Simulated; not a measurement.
The parent structure is an 8-atom supercell of YN in the rock salt structure (space group Fm-3m, No. 225) at its relaxed geometry.

```yaml
crystal:
  lattice:
    - [-4.89567, 0.00000, 0.00000]
    - [0.00000, 0.00000, 4.89567]
    - [0.00000, 4.89567, 0.00000]
  atoms:
    - { symbol: N, position: [0.00000, 0.00000, 0.00000] }
    - { symbol: N, position: [0.50000, 0.00000, 0.50000] }
    - { symbol: N, position: [0.50000, 0.50000, 0.00000] }
    - { symbol: N, position: [0.00000, 0.50000, 0.50000] }
    - { symbol: Y, position: [0.50000, 0.50000, 0.50000] }
    - { symbol: Y, position: [0.00000, 0.50000, 0.00000] }
    - { symbol: Y, position: [0.00000, 0.00000, 0.50000] }
    - { symbol: Y, position: [0.50000, 0.00000, 0.00000] }
```

The values are results of Kohn–Sham DFT with the r2SCAN functional, run with PAW and 500 eV plane waves, no spin-orbit coupling, not measurements.

Base values:

- Pressure = 0.0 GPa

Perturbation: one Li atom is added in an open site, starting 1.91 Å from the nearest host atom, atoms relaxed at fixed cell, starting from a slightly rattled geometry.

Question: Predict the new pressure, final site of the added atom and largest displacement of a host atom from its site in the perfect cell.

Answer: The pressure goes from zero to 7.8 GPa; the final site of the added atom is 4 N at 2.04 Å (tetrahedral); the largest displacement of a host atom from its site in the perfect cell comes out as 0.15 Å.

Other magnetic orders, which the real material may have, were not ruled out. The cell is small, so the values are those of an ordered compound at a high defect concentration; dilute-limit values will differ. The mesh was chosen for an insulator and is coarse for the gapless case. Starting moments died away, wholly or in part, for Li interstitial (started 1.91 Å from the nearest host atom); another magnetic solution may exist. The defect cell is spin-polarised and ends with 0.3 μB, a fractional moment that hangs on the mesh and smearing.
